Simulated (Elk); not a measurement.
Worked example: self-consistent single point of a sheet of ZrSe2 (3 atoms in the cell) in Elk.

Method: PBE, all-electron FP-LAPW, Elk's shipped species files, default APW+lo basis run with Elk.

The change in words: lattice scaled in the plane by 0.98. Reference geometry:
```xyz
3
Lattice="3.7367 0.0000 0.0000 -1.8684 3.2361 0.0000 0.0000 0.0000 17.0999" Properties=species:S:1:pos:R:3 pbc="T T T"
Zr     0.0000     0.0000     8.5499
Se     0.0000     2.1574    10.0999
Se     1.8684     1.0787     7.0000
```

Reference input (self-consistent single point, DFT, PBE, all-electron FP-LAPW, Elk's shipped species files, default APW+lo basis): xctype = 20; rgkmax = 7; stype = 0; swidth = 0.00499791 Ha; ngridk = 7 7 1; rmtscf = 0.94. This run's input differs from it in these lines:

```diff
@@ -19,4 +19,4 @@
 avec
-    7.0614022925    0.0000003978    0.0000000000
-   -3.5307014908    6.1153535728    0.0000000000
+    6.9201740564    0.0000007668    0.0000000000
+   -3.4600876922    5.9930461480    0.0000000000
     0.0000000000    0.0000000000   32.3140710667
```

Output, abridged:

```
│ Self-consistent loop started │
│ Loop number : 1 │
 total energy                :     -8470.88191352
│ Loop number : 2 │
 total energy                :     -8470.68254052
RMS change in Kohn-Sham potential (target) :   0.1455956780     (  0.1000000000E-05)
Absolute change in total energy (target)   :   0.1993729956     (  0.1000000000E-03)
│ Loop number : 3 │
 total energy                :     -8470.26641706
RMS change in Kohn-Sham potential (target) :   0.1326978137     (  0.1000000000E-05)
Absolute change in total energy (target)   :   0.4659667133     (  0.1000000000E-03)
│ Loop number : 4 │
   [... lines left out ...]
Absolute change in total energy (target)   :   0.8286370376E-03 (  0.1000000000E-03)
│ Loop number : 16 │
 total energy                :     -8460.04492062
RMS change in Kohn-Sham potential (target) :   0.5919813460E-06 (  0.1000000000E-05)
Absolute change in total energy (target)   :   0.1541363144E-03 (  0.1000000000E-03)
│ Loop number : 17 │
 total energy                :     -8460.04488405
RMS change in Kohn-Sham potential (target) :   0.2265408905E-06 (  0.1000000000E-05)
Absolute change in total energy (target)   :   0.7510495197E-04 (  0.1000000000E-03)
Convergence targets achieved

│ Loop number : 18 │

Energies :
 Fermi                       :    -0.459488013585E-01
 total energy                :     -8460.04488413

Density of states at Fermi energy :    8.628466093
 (states/Hartree/unit cell)

Estimated indirect band gap :   0.1130047116E-01
 from k-point      1 to k-point      4
Estimated direct band gap   :   0.3828762341E-01
 at k-point      1

Charges :
 core                        :    64.00000000
 valence                     :    44.00000000
 interstitial                :    6.064702084
 muffin-tins (core leakage)
  species :    1 (Zr)
   atom    1                 :    37.59435843     (  0.8674961073E-05)
  species :    2 (Se)
   atom    1                 :    32.17046974     (  0.1511067884E-03)
   atom    2                 :    32.17046974     (  0.1511067884E-03)
 total in muffin-tins        :    101.9352979
 total calculated charge     :    107.9833245
 total charge                :    108.0000000
 error                       :   0.1667545484E-01

│ Self-consistent loop stopped │
```

The run converged in 18 iterations. The count includes the last loop, which Elk runs after its targets are met. Against the reference run the total energy rises by 53.1 meV/atom and the indirect gap on the mesh narrows from 0.0176 Ha (0.48 eV) to 0.0113 Ha, between the same two k-points. The sheet stays a semiconductor on this mesh: the density of states at the Fermi energy comes from the smearing.

The starting cell was generated: these elements placed on a structure prototype, without a prior relaxation; it need not be a known phase or ordering of this composition. Its lattice was rescaled in the plane by a random factor within 2.5 % of one. For this run, on top of that: lattice scaled in the plane by 0.98. Values depend on the basis (sphere radii, cutoffs, local orbitals), which need not be converged. The log's line on a gap gives a spacing of levels on this mesh, which the program prints for metals too.
